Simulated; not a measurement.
A 53-atom cell of Al vacancy in NiAl (Pm-3m), charge 0, off equilibrium (a step of a relaxation). These are PBE, PAW (plane waves to 420 eV) values and carry that method's errors. 4×4×4 shifted k-points, no spin polarisation. The relaxation began from host sites. No random moves were made, so the site's symmetry is held.

```
53
Lattice="8.679 0.000 0.000 0.000 8.679 0.000 0.000 0.000 8.679" Properties=species:S:1:pos:R:3 pbc="T T T"
Ni     0.000     0.000     0.000
Al     1.446     1.446     4.340
Ni     0.000     0.000     2.893
Al     1.446     1.446     7.232
Ni     0.000     0.000     5.786
Al     1.446     4.340     1.446
Ni     0.000     2.893     0.000
Al     1.446     4.340     4.340
Ni     0.000     2.893     2.893
Al     1.446     4.340     7.232
Ni     0.000     2.893     5.786
Al     1.446     7.232     1.446
Ni     0.000     5.786     0.000
Al     1.446     7.232     4.340
Ni     0.000     5.786     2.893
Al     1.446     7.232     7.232
Ni     0.000     5.786     5.786
Al     4.340     1.446     1.446
Ni     2.893     0.000     0.000
Al     4.340     1.446     4.340
Ni     2.893     0.000     2.893
Al     4.340     1.446     7.232
Ni     2.893     0.000     5.786
Al     4.340     4.340     1.446
Ni     2.893     2.893     0.000
Al     4.340     4.340     4.340
Ni     2.893     2.893     2.893
Al     4.340     4.340     7.232
Ni     2.893     2.893     5.786
Al     4.340     7.232     1.446
Ni     2.893     5.786     0.000
Al     4.340     7.232     4.340
Ni     2.893     5.786     2.893
Al     4.340     7.232     7.232
Ni     2.893     5.786     5.786
Al     7.232     1.446     1.446
Ni     5.786     0.000     0.000
Al     7.232     1.446     4.340
Ni     5.786     0.000     2.893
Al     7.232     1.446     7.232
Ni     5.786     0.000     5.786
Al     7.232     4.340     1.446
Ni     5.786     2.893     0.000
Al     7.232     4.340     4.340
Ni     5.786     2.893     2.893
Al     7.232     4.340     7.232
Ni     5.786     2.893     5.786
Al     7.232     7.232     1.446
Ni     5.786     5.786     0.000
Al     7.232     7.232     4.340
Ni     5.786     5.786     2.893
Al     7.232     7.232     7.232
Ni     5.786     5.786     5.786
```

Which atoms (counted from 1) feel the largest forces, and how much energy is released by the end of this relaxation?


| atom | Fx | Fy | Fz | size (eV/Å) |
|---|---|---|---|---|
| Al2 | 0.00 | 0.00 | -0.29 | 0.29 |
| Al4 | 0.00 | 0.00 | 0.29 | 0.29 |
| Al6 | 0.00 | -0.29 | 0.00 | 0.29 |
| Al12 | 0.00 | 0.29 | 0.00 | 0.29 |
| Al18 | -0.29 | 0.00 | 0.00 | 0.29 |
| Al36 | 0.29 | 0.00 | 0.00 | 0.29 |
Relaxation lowers the energy by 0.049 eV.
